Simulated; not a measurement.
Worked calculations on one periodic cell of amorphous silicon oxynitride (Si₂₄O₃₆N₈): Si24O36N8, 68 atoms, volume 894.3 Å³, made by a melt-quench on the CHGNet potential and relaxed with DFT. O and N atoms were pushed apart under 1.9 Å during the dynamics, to hinder bonds among them. It is a model cell: composition and starting density were chosen by hand, and all elements were melted together. Cycles of charging were run to anneal it. Calculation: PBE, scalar-relativistic without spin-orbit coupling (plane waves to 420 eV, PAW). Sampling: a 2×2×2 Γ-centred mesh; Fermi-Dirac width 0.02 eV; no spin polarisation. Its volume was relaxed, its shape was free, and it stands at a mean pressure of 0.0 GPa with stress components up to 0.1 GPa; the relaxation ran on the zone centre alone. Its density went from a set 2.77 to 2.53 g/cm³. The cell is small and was quenched far faster than a real film, so it is one sample of the glass.

Problem. Count formal charges (Si +4, O -2, N -3). What does the count lead one to expect at the Fermi level, and what does the calculation give?

Solution. 24 × (+4) + 36 × (-2) + 8 × (-3) = 0. The charges balance, so the anion-derived valence states can be full and a gap can open. On this mesh the highest filled and lowest empty level lie 4.18 eV apart, the PBE gap of this cell, with a localised state at one edge or both.

Four energies for an added electron at PBE on the zone centre alone (charged cells in a uniform background, spin-polarised): neutral at the neutral geometry -38824.945 eV; charged at the neutral geometry -38817.308 eV; charged and relaxed -38817.706 eV; neutral at the charged geometry -38823.349 eV.

Problem. Find the two relaxation energies and their sum, the reorganisation energy.

Solution. On charging: -38817.308 − (-38817.706) = 0.398 eV. On discharging: -38823.349 − (-38824.945) = 1.596 eV. The sum is 1.994 eV. The carrier's level spreads over 4 of the 68 atoms' worth, so it counts as localised, most on one Si atom with neighbours O 1.64 Å, O 1.71 Å, N 1.75 Å, N 1.80 Å (neutral geometry). The values are uncorrected: the image energy of a point charge in this cell, 2.84 × 14.40 / (2 × 9.6) = 2.1 eV before screening, is screened by electrons alone at the fixed geometry and by ions too after relaxing, and the carrier can be spread before it relaxes, so the charging term can be off by up to that value times 1/ε∞, some tenths of an eV. The discharging term compares two neutral cells and holds no image energy, though the charged geometry was relaxed with it. PBE's self-interaction favours spread-out carriers, so a hybrid can localise more.

Four energies for a hole at PBE on the zone centre alone (charged cells in a uniform background, spin-polarised): neutral at the neutral geometry -38824.945 eV; charged at the neutral geometry -38828.153 eV; charged and relaxed -38828.319 eV; neutral at the charged geometry -38824.575 eV.

Problem. Find the two relaxation energies and their sum, the reorganisation energy.

Solution. On charging: -38828.153 − (-38828.319) = 0.166 eV. On discharging: -38824.575 − (-38824.945) = 0.370 eV. The sum is 0.536 eV. The carrier's level spreads over 6 of the 68 atoms' worth, so it counts as partly localised, most on one N atom with neighbours Si 1.69 Å, Si 1.73 Å, Si 1.74 Å (neutral geometry). The values are uncorrected: the image energy of a point charge in this cell, 2.84 × 14.40 / (2 × 9.6) = 2.1 eV before screening, is screened by electrons alone at the fixed geometry and by ions too after relaxing, and the carrier can be spread before it relaxes, so the charging term can be off by up to that value times 1/ε∞, some tenths of an eV. The discharging term again compares two neutral cells and holds no image energy. PBE's self-interaction favours spread-out carriers, so a hybrid can localise more.

The cell was scaled and its atoms relaxed again at each volume (the zone centre alone): 813.8 Å³, 7.07 GPa; 894.3 Å³, 0.01 GPa; 947.9 Å³, -4.01 GPa.

Problem. Estimate the bulk modulus over this range from B = −dP/d ln V.

Solution. Between the ends: −(-4.01 − 7.07) / ln(947.9/813.8) = 73 GPa, a mean over the range at 0 K with the atoms relaxed.
